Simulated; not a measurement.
# TiN under a change: biaxial strain −0.85 %, plane normal [001], relaxed out of plane

Start from TiN in the rock salt structure (space group Fm-3m, No. 225; a = 4.247 Å; relaxed with 0.1 eV smearing). Axes: x, y, z lie along the cube axes.

The change: compressive biaxial strain of 0.85 % in the plane normal to [001], as in epitaxy on a mismatched substrate; the out-of-plane cell vector and the atoms relax.

Calculations: DFT with PBE, PAW potentials and a 420 eV plane-wave cutoff, no spin-orbit coupling, earlier PAW set. k-mesh 23×23×23 (Γ-centred); smearing 0.1 eV (Fermi–Dirac).

- Volume per atom = 9.45 Å³ (base 9.58 Å³)
- Space group = I4/mmm (No. 139) (base Fm-3m (No. 225))
- Shortest interatomic distance = 2.106 Å (base 2.124 Å)
- Energy relative to the base (free energy F) = +2.9 meV/atom
- Pressure (mean of the normal stresses, compression positive) = 3.9 GPa (base 0.0 GPa)
- Band gap = zero (base zero)
- Out-of-plane strain = +0.38 %
- Ratio −ε⊥/ε∥ = 0.44
- Mean in-plane stress (compression positive) = +5.8 GPa

Cost of the whole job for the changed cell (relaxation, final SCF and bands): around 40 core-seconds (rough).

Stability against distortions was not tested. The final runs are not spin-polarised. An odd electron count without spin: TiN.
